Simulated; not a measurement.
Input and output of a self-consistent single point for Mn₂B₄W (Immm, 7 atoms in the cell) (unnamed code).

Computed with PBEsol, PAW files made with PBE (plane waves; the unnamed code).

```
Mn2B4W
1.0
   -1.51121     1.54760     6.43738
    1.51121    -1.54760     6.43738
    1.51121     1.54760    -6.43738
Mn B W
2 4 1
Cartesian
  0.00000   0.00000   2.39947
  0.00000   0.00000  10.47528
  0.00000   0.00000   4.53178
  0.00000   0.00000   8.34297
  1.51121   0.00000   5.50473
  0.00000   1.54760   0.93265
  1.51121   0.00000   0.00000
```
Moments meant for the start (each program seeds them in its own way; μB, in the order of the atoms Mn Mn B B B B W): 4.0 4.0 0.0 0.0 0.0 0.0 0.0.

Reference input (self-consistent single point, DFT, PBEsol, plane waves, PAW files made with PBE): kpoints.mp_grid.grid = 8 8 8; hamiltonian.xc = pbesol; hamiltonian.pseudopotentials = {kind: paw} (the program's default PAW files); magnetization.spin_polarized = true; scf.occupations.method = fermi_dirac; scf.occupations.width = 0.1 eV. This run's input differs from it in these lines:

Unnamed-code input:
```diff
@@ -14,3 +14,3 @@
 kpoints:
-  mp_grid: { grid: [8, 8, 8] }
+  mp_grid: { grid: [8, 8, 8], shift: [0.0, 0.0, 0.5] }
 hamiltonian:
```

Log, with long lists cut:

```
SCF iter   1: F=—  HF=-18616.977828 eV  |F-HF|=—  |Δ(HF+E_count)|=         —  Δρ=1.61e-1 (↑1.43e-1 ↓1.61e-1)  dr2=5.82e1  dr2_m=9.70e0  M=3.295 μB ∫|m|=3.783 μB  β_m=0.30  ethr=3.10e-3  ⟨swp⟩=5.9  Hψ=41392  notcnv=0  defer=1
Mixer restart at iter 1: flushing history
all-band conjugate gradients solve this SCF's bands
preconditioner: auto → Kerker (q_TF=auto, 2.695 Å⁻¹)
   [... lines left out ...]
iter 12 met the thresholds in force, and the SCF goes on: an eigenvalue changes by 0.81 meV, over its tolerance of 0.50 meV (output.eigenvalues, Limitations)
SCF iter  12: F=-18609.009643 eV  HF=-18609.009643 eV  |F-HF|=3.97e-8  |Δ(HF+E_count)|=   2.15e-9  Δρ=3.24e-6 (↑3.24e-6 ↓3.20e-6)  dr2=4.21e-8  dr2_m=1.29e-11  M=3.416 μB ∫|m|=3.872 μB  β_m=0.97  ethr=1.12e-10  ⟨swp⟩=8.9  Hψ=42370  notcnv=0
SCF iter  13: F=-18609.009643 eV  HF=-18609.009643 eV  |F-HF|=8.99e-10  |Δ(HF+E_count)|=   3.18e-9  Δρ=5.43e-7 (↑5.43e-7 ↓4.72e-7)  dr2=9.22e-10  dr2_m=1.06e-12  M=3.416 μB ∫|m|=3.872 μB  ethr=7.51e-11  ⟨swp⟩=2.0  Hψ=26514  notcnv=0
SCF 1 converged in 13 iterations: F = -18609.009643 eV  dr2 = 9.22e-10
an eigenvalue changed by more than its tolerance at an iteration that met the thresholds in force, so the SCF went on 1 time …
Magnetization: 3.4158 μB (29.7079 up, 26.2921 down)
Absolute magnetization: 3.8766 μB (∫|ρ↑−ρ↓|, with the PAW one-centre terms)
Spin contamination: 0.1149 ħ² per cell (⟨S²⟩ above its minimum at these occupations)
Per-site moments (μB) at R_I (Å): [(1.6406940776216095, 0.8795679118736938), (1.6406940776216095, 0.8795679118736937), (-0.036648081448091896, 0.7413965859339671), (-0.036648081448092354, 0.7413965859339674), (-0.01557047965226995, [...]
Free energy (F): -18609.009643 eV
Internal energy: -18608.926730 eV  (E = F + TS)
E sigma→0 (E₀):  -18608.968187 eV
   [... lines left out ...]
Fermi energy:    18.620753 eV
   [... lines left out ...]
  atom   7  W      0.00000000     0.00000000     0.00000000
--- Stress (GPa, compression-positive) ---
       -8.818460      -0.001185       0.000000
       -0.001185      -9.923740       0.000000
        0.000000       0.000000      -9.673728
  P = ⅓ Tr σ = -9.4720 GPa (-94.720 kbar)
  The stress holds the Pulay correction. Without it, at fixed plane waves, as pw.x and ABINIT print it: P = -9.7312 GPa
```

The run converged in 13 iterations. Against the reference run the free energy stays essentially unchanged (within 1 meV/atom), the pressure moves little (-9.44 to -9.47 GPa), the largest force goes from 0.196 to 0.208 eV/Å and the size of the net moment stays at 0.49 μB/atom.

The starting cell comes from a database of computed structures (which also holds hypothetical and non-ambient phases and stackings), without a prior relaxation at this level. The magnetic order is the one reached from the typed start; others were not searched systematically. The unnamed code's pressure includes its estimate of the finite-basis (Pulay) stress.

The mesh has a lower symmetry than the crystal, so small forces and shears that the space group forbids can appear.

Cost on one core of a shared machine: roughly 30 s.
